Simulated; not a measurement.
```xyz
24
Lattice="3.8910 0.0000 0.0000 -1.9455 3.3697 0.0000 0.0000 0.0000 38.2219" Properties=species:S:1:pos:R:3 pbc="T T T"
Al     0.0000     0.0000     0.0032
P      0.0000     0.0000     2.3941
Al     0.0000     4.4930     3.1876
P      0.0000     4.4930     5.5725
Al     0.0000     2.2465     6.3680
P      0.0000     2.2465     8.7529
Al     0.0000     0.0000     9.5540
P      0.0000     0.0000    11.9450
Al     0.0000     2.2465    12.7438
P      0.0000     2.2465    15.1347
Al     0.0000     0.0000    15.9282
P      0.0000     0.0000    18.3131
Al     0.0000     4.4930    19.1086
P      0.0000     4.4930    21.4936
Al     0.0000     2.2465    22.2946
P      0.0000     2.2465    24.6856
Al     0.0000     4.4930    25.4844
P      0.0000     4.4930    27.8753
Al     0.0000     2.2465    28.6688
P      0.0000     2.2465    31.0538
Al     0.0000     0.0000    31.8492
P      0.0000     0.0000    34.2342
Al     0.0000     4.4930    35.0352
P      0.0000     4.4930    37.4262
```

These are PBE (plane waves to 420 eV, PAW) values and carry that method's errors. No spin–orbit coupling; PBE gaps are too small against experiment. Its k-point mesh 9×9×1, Fermi–Dirac width 0.01 eV.

Question: Which polytype is this, and how does it compare with the cubic form?

Answer: AlP 12R (hcch), stacking ACBABACBCBAC, hexagonality 50 %, space group R3m (a stacking that need not occur in nature); +1.7 meV/atom against 3C, layer spacing over a = 0.8186 (ideal 0.8165), PBE gap 1.85 eV.
